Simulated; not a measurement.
An input (Kohn–Sham DFT with the PBE functional, run with PAW and 420 eV plane waves, without spin-orbit coupling, earlier PAW set):

Input:
```yaml
crystal:
  lattice:
    - [3.2164812924, 0, 0]
    - [0, 4.5487914668, 0]
    - [0, 0, 23.0412032309]
  atoms:
    - { symbol: N, position: [0.75, 0.5, 0.3255038344] }
    - { symbol: Ga, position: [0.25, 0.25, 0.3255038344] }
    - { symbol: N, position: [1.25, 1, 0.3953023006] }
    - { symbol: Ga, position: [0.75, 0.75, 0.3953023006] }
    - { symbol: N, position: [1.75, 1.5, 0.4651007669] }
    - { symbol: Ga, position: [1.25, 1.25, 0.4651007669] }
    - { symbol: N, position: [2.25, 2, 0.5348992331] }
    - { symbol: Ga, position: [1.75, 1.75, 0.5348992331] }
    - { symbol: N, position: [2.75, 2.5, 0.6046976994] }
    - { symbol: Ga, position: [2.25, 2.25, 0.6046976994] }
    - { symbol: N, position: [3.25, 3, 0.6744961656] }
    - { symbol: Ga, position: [2.75, 2.75, 0.6744961656] }
basis: { ecutwfc: 420, ecutrho_ratio: 4, xc_grid: 2, fft_grid_basis: typed }
kpoints: { mp_grid: { grid: [10, 7, 1] } }
hamiltonian:
  xc: pbe
  dispersion: none
  pseudopotentials: { paw: { folder: ./paw }, kind: paw }
scf: { occupations: { method: fermi_dirac, width: 0.05 }, convergence: { dr2_threshold: 0.0000000012 } }
relax: { f_tol: 0.01, max_steps: 50 }
output: { forces: true, stress: true }
checkpoint: { write: state.ck, write_every: 1000 }
```

Which symmetry and how many k-points will the program report, and about how many plane waves at Γ?

Space group Pmn21 (ITA 31) with 4 operations, k-points 24 of 70, and 6633 plane waves at Γ.

Stability against distortions was not tested. The cell was made from GaN in the zinc blende structure (space group F-43m, No. 216) by this change: a free-standing slab of 6 layers (12 atoms, 2 a layer) is cut normal to [110], with 15 Å of vacuum and the in-plane cell held at bulk. This is not the structure that GaN has at room temperature and ambient pressure.
